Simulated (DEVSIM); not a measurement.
Structure: Schottky contact on n-type In0.49Ga0.51P, at 300 K.

```
layer (left to right)       material  thickness (μm)  Nd (cm⁻³)   τn (s)   τp (s)
---------------------  -------------  --------------  ---------  -------  -------
1                      In0.49Ga0.51P            17.0     1.4e15  4.4e-10  4.4e-10
```

Left contact: Schottky, work function 4.73 eV, emission velocity 4.5e6 cm/s. Right contact: ohmic. Voltage is applied to the left contact. Recombination: SRH at mid-gap, radiative. Mobility is μmin + (μ − μmin)/(1 + (N/Nref)^α).

Constants are typed, rounded textbook-type inputs, not results; the design itself was drawn at random and stands for no fabricated device. Values at 300 K. The table also holds parameters that only a changed run uses.

| parameter | In0.49Ga0.51P |
|---|---|
| gap (eV) | 1.89 |
| affinity (eV) | 4 |
| permittivity | 11.8 |
| Nc (cm⁻³) | 9e17 |
| Nv (cm⁻³) | 1.3e19 |
| μn (cm²/Vs) | 1500 |
| μp (cm²/Vs) | 80 |
| μn,min | 400 |
| μp,min | 15 |
| Nref,n | 2e16 |
| Nref,p | 1.5e17 |
| αn | 0.7 |
| αp | 0.8 |
| B (cm³/s) | 1e-10 |
| Cn (cm⁶/s) | 3e-30 |
| Cp (cm⁶/s) | 3e-30 |

Model (solved in DEVSIM): 1D drift-diffusion, Boltzmann statistics, complete ionisation; no tunnelling, impact ionisation, image-force lowering or self-heating. Metal contacts follow the ideal Schottky-Mott rule: no Fermi-level pinning, no interface dipoles.

Base results: dark forward voltage at 1 A/cm² (V) 0.400; potential step across the device at zero bias (V) 0.563; largest field in the device at zero bias (V/cm) 15000.

What follows from this one change: metal work function 4.73 → 4.83 eV?

dark forward voltage at 1 A/cm² 0.400 → 0.500 V; potential step across the device at zero bias 0.563 → 0.663 V; largest field in the device at zero bias 15000 → 17000 V/cm.

What follows from this one change: metal work function 4.73 → 4.58 eV?

dark forward voltage at 1 A/cm² 0.400 → 0.250 V; potential step across the device at zero bias 0.563 → 0.413 V; largest field in the device at zero bias 15000 → 13000 V/cm.

What follows from this one change: doping Nd of layer 1 1.4e+15 → 4.2e+14 cm^-3?

dark forward voltage at 1 A/cm² 0.400 → 0.422 V; potential step across the device at zero bias 0.563 → 0.532 V; largest field in the device at zero bias 15000 → 8100 V/cm.
